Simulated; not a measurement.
Start of a relaxation of (BP)11/(AlN)5 zinc blende (110) superlattice on AlN (AlN held in this type, which need not be the stable form):

```
CELL_PARAMETERS angstrom
      3.11347     0.00000     0.00000
      0.00000     4.40308     0.00000
      0.00000     0.00000    25.90015
ATOMIC_POSITIONS crystal
  B  0.00000 0.00000 0.00000
  P  0.50000 0.25000 0.00000
  B  0.50000 0.50000 0.06359
  P  0.00000 0.75000 0.06359
  B  0.00000 0.00000 0.12718
  P  0.50000 0.25000 0.12718
  B  0.50000 0.50000 0.19077
  P  0.00000 0.75000 0.19077
  B  0.00000 0.00000 0.25435
  P  0.50000 0.25000 0.25435
  B  0.50000 0.50000 0.31794
  P  0.00000 0.75000 0.31794
  B  0.00000 0.00000 0.38153
  P  0.50000 0.25000 0.38153
  B  0.50000 0.50000 0.44512
  P  0.00000 0.75000 0.44512
  B  0.00000 0.00000 0.50871
  P  0.50000 0.25000 0.50871
  B  0.50000 0.50000 0.57230
  P  0.00000 0.75000 0.57230
  B  0.00000 0.00000 0.63589
  P  0.50000 0.25000 0.63589
  Al 0.50000 0.50000 0.69773
  N  0.00000 0.75000 0.69773
  Al 0.00000 0.00000 0.75784
  N  0.50000 0.25000 0.75784
  Al 0.50000 0.50000 0.81794
  N  0.00000 0.75000 0.81794
  Al 0.00000 0.00000 0.87805
  N  0.50000 0.25000 0.87805
  Al 0.50000 0.50000 0.93815
  N  0.00000 0.75000 0.93815
```

The numbers are results of PBE (plane waves to 420 eV, PAW), not measurements. No spin–orbit coupling. Its k-point mesh 8×6×1, Fermi–Dirac width 0.01 eV.

Held fixed: cell quantities a, b, angles; free forces relaxed under 0.02 eV/Å.

What does it relax into, and how much energy is released?

The energy falls by 3.732 eV, and the end has space group Pmm2, which the start had and the run cannot lower.

```
CELL_PARAMETERS angstrom
      3.11347     0.00000     0.00000
      0.00000     4.40308     0.00000
      0.00000     0.00000    25.73307
ATOMIC_POSITIONS crystal
  B  0.00000 0.96775 0.99673
  P  0.50000 0.22534 0.00513
  B  0.50000 0.46660 0.06746
  P  0.00000 0.72125 0.06349
  B  0.00000 0.96712 0.12764
  P  0.50000 0.22116 0.12954
  B  0.50000 0.46589 0.19222
  P  0.00000 0.72036 0.19126
  B  0.00000 0.96631 0.25464
  P  0.50000 0.22073 0.25503
  B  0.50000 0.46587 0.31794
  P  0.00000 0.72035 0.31794
  B  0.00000 0.96631 0.38124
  P  0.50000 0.22073 0.38086
  B  0.50000 0.46589 0.44366
  P  0.00000 0.72036 0.44463
  B  0.00000 0.96712 0.50824
  P  0.50000 0.22116 0.50634
  B  0.50000 0.46660 0.56843
  P  0.00000 0.72125 0.57239
  B  0.00000 0.96775 0.63916
  P  0.50000 0.22534 0.63076
  Al 0.50000 0.56924 0.69866
  N  0.00000 0.81268 0.69574
  Al 0.00000 0.07035 0.75670
  N  0.50000 0.31778 0.75835
  Al 0.50000 0.56944 0.81794
  N  0.00000 0.81919 0.81794
  Al 0.00000 0.07035 0.87918
  N  0.50000 0.31778 0.87754
  Al 0.50000 0.56924 0.93722
  N  0.00000 0.81268 0.94014
```
